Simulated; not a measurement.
Surface: C(111) 1x1 surface, 12 top atoms, 3 bilayers, bottom bilayer H-capped and fixed, every top atom capped by H; cell 7.5 x 8.7 Å; about 5 Å thick over the host's atoms, 36 atoms held. Level of theory: PBE-D3(BJ) (plane waves to 420 eV, PAW). k mesh 2 x 1 x 1. The slab states were run without spin polarisation. A thicker slab, a larger cell or a denser mesh can move such energies by a tenth of an eV or more. Energies are static: no zero-point or thermal part. Each state was relaxed from one prepared geometry.

End state of this step: AlH3 exchanges a ligand with a surface C-H group and H2 forms. Atoms near the product:

```csv
atom,x (Å),y (Å),z (Å)
H(14),-0.001,8.710,7.819
C(17),1.255,6.531,6.705
H(31),1.246,6.539,7.820
C(32),2.515,8.710,6.710
H(46),2.514,8.712,7.819
C(49),3.775,6.532,6.706
C(51),2.515,7.258,6.224
H(62),1.989,6.730,10.400
H(63),3.784,6.541,7.820
H(78),5.032,8.709,7.819
Al(a0),2.524,4.400,8.785
H(a1),2.383,7.237,10.006
H(a2),1.194,4.255,9.664
H(a3),3.868,4.546,9.641
```

Problem. What energy does it take to move H2 into the gas, one a cell, with the surface relaxed behind it, and what are its closest contacts before it leaves?

Solution. 0.08 eV. Its closest contacts to the rest of the cell: H(a1)...H(31) 2.56 Å, H(a1)...H(46) 2.64 Å, H(a1)...H(63) 2.69 Å.

Here AlH3 is the monomer.
